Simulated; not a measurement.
We consider wurtzite ZnTe (metastable phase), described by PBE+SOC (PAW).

Settings: plane-wave cutoff 520 eV, 12×12×6 k mesh (along the axes of the cell as run), Fermi–Dirac smearing 0.01 eV, PAW data made under PBE.

Shape and atoms are relaxed at each volume.

Pressure at four volumes; x = ln(V/29.566 Å³). One pressure is withheld.

```csv
V (Å³/atom),x,P (GPa)
28.383,-0.0408,?
28.974,-0.0202,0.88
29.566,0.0000,-0.02
30.748,0.0392,-1.53
```

**Question.** Pass a parabola P(x) through the three rows shown, estimate the bulk modulus and its pressure derivative near zero pressure, and predict the withheld pressure.

**Answer.** Slopes between the rows: (-0.02 − (0.88))/(0.0000 − (-0.0202)) = -44.55 and (-1.53 − (-0.02))/(0.0392 − (0.0000)) = -38.52 GPa. Their difference over the span 0.0594 is c = 6.03/0.0594 = 101.5 GPa, so P(x) = 0.88 + (-44.55)(x − (-0.0202)) + 101.5 (x − (-0.0202))(x − (0.0000)). At the middle row B = −dP/dx = −[-44.55 + 101.5 × 0.0202] = 42.5 GPa, and B′ = dB/dP = 2c/B = 4.8. At x = -0.0408 the parabola gives 1.88 GPa; the run gives 1.88 GPa. The Birch–Murnaghan fit to the energies at all volumes has B0 = 42.4 GPa and B′ = 4.7.

Note: the volume lies 7 % above that of the published cell.
